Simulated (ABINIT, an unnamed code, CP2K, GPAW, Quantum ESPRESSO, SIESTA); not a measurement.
# Code comparison for ZnS (P6_3mc, 4 atoms in the cell)

Self-consistent single point.

```
ZnS
1.0
    3.80580     0.00000     0.00000
   -1.90290     3.29592     0.00000
    0.00000     0.00000     6.23798
Zn S
2 2
Direct
  0.33333   0.66667   0.00014
  0.66667   0.33333   0.50014
  0.33333   0.66667   0.37486
  0.66667   0.33333   0.87486
```

Shared settings, as the unnamed code writes them: kpoints.mp_grid.grid = 8 8 5; scf.occupations.method = fermi_dirac; scf.occupations.width = 0.05 eV. Potentials and cutoffs stand in the table.

```
code                                                                                                                                 model  pressure (GPa)  largest force (eV/Å)  gap on the mesh (eV)       cutoff
----------------  ------------------------------------------------------------------------------------------------------------------------  --------------  --------------------  --------------------  -----------
SIESTA            LDA PW92, numerical atomic orbitals TZP, PseudoDojo LDA standard norm-conserving potentials (rewritten from UPF to PSML)           -5.79                 0.060                 2.252  grid 300 Ry
unnamed                                                                                        LDA (PW92), default PAW files made with PBE           -3.98                 0.004                 1.965       420 eV
ABINIT                                                                                                  LDA (PW92), PAW (JTH v2.0 LDA PAW)           -4.08                 0.004                 1.952       816 eV
CP2K                                                   LDA (Pade form), GPW, DZVP-MOLOPT-PBE-GTH basis, GTH-PBE potentials (POTENTIAL_UZH)           -2.37                 0.011                 1.865  grid 600 Ry
GPAW                                                                         LDA (Perdew-Wang 92), GPAW PAW datasets LDA (gpaw-data 1.0.1)           -4.27                 0.004                 1.964       800 eV
Quantum ESPRESSO                                                                            LDA (PZ), PSlibrary PAW (LDA) pseudopotentials           -4.75                 0.005                 1.950        50 Ry
```

Size of the force on each atom (eV/Å): Sizes of forces hide their directions. By symmetry all forces here lie along c, and those on Zn and S should be equal and opposite. SIESTA's differ in size, so they leave a net force on the cell, an artefact of its real-space grid, and its largest force isn't a converged value.

```json
[
 {"code": "SIESTA", "Zn1": "0.060", "Zn2": "0.060", "S3": "0.039", "S4": "0.039"},
 {"code": "unnamed code", "Zn1": "0.004", "Zn2": "0.004", "S3": "0.004", "S4": "0.004"},
 {"code": "ABINIT", "Zn1": "0.004", "Zn2": "0.004", "S3": "0.004", "S4": "0.004"},
 {"code": "CP2K", "Zn1": "0.011", "Zn2": "0.011", "S3": "0.010", "S4": "0.010"},
 {"code": "GPAW", "Zn1": "0.004", "Zn2": "0.004", "S3": "0.004", "S4": "0.004"},
 {"code": "Quantum ESPRESSO", "Zn1": "0.005", "Zn2": "0.005", "S3": "0.005", "S4": "0.005"}
]
```

Gaps are read on the mesh.

The spread over the programs that give each value: pressure within 3.42 GPa; largest force within 0.056 eV/Å; gap on the mesh within 0.387 eV.

SIESTA and CP2K use small atom-centred bases, whose incompleteness enters pressures, forces and empty levels differently from a plane-wave cutoff. The unnamed code's pressure is given at a fixed set of plane waves, as the other plane-wave codes print theirs; with its correction for the finite basis it is -3.93 GPa. The same LDA comes in different parametrisations, which differ slightly. In the pressure, SIESTA (by 1.62) and CP2K (by 1.80) lie more than 1 GPa from the median of the plane-wave programs. In the gap, SIESTA (by 0.294) lies more than 0.12 eV from the median of the plane-wave programs.

The starting cell comes from a database of computed structures (which also holds hypothetical and non-ambient phases and stackings), without a prior relaxation at this level.

Left out of this page: FLEUR (with a known weakness of the program).

Keys are those of the unnamed code.
